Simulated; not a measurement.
BN (zinc blende), cut as (110) film, 6 layers, bare; geometry relaxed with PBE. The relaxation kept the symmetry of its start, so a lower minimum of less symmetry isn't excluded. The in-plane lattice is held at the bulk value. The smallest surface cell admits no reconstruction. With PBE the gap on the k-mesh of the run is 2.45 eV. k-points: Γ-centred 7×10×1 mesh; occupations: Fermi-Dirac, 0.020 eV; spin polarisation not allowed. Scalar-relativistic, no spin-orbit coupling.

Task: What gap does HSE06 give on the same geometry and mesh?

Result: 3.85 eV, wider by 1.41 eV.
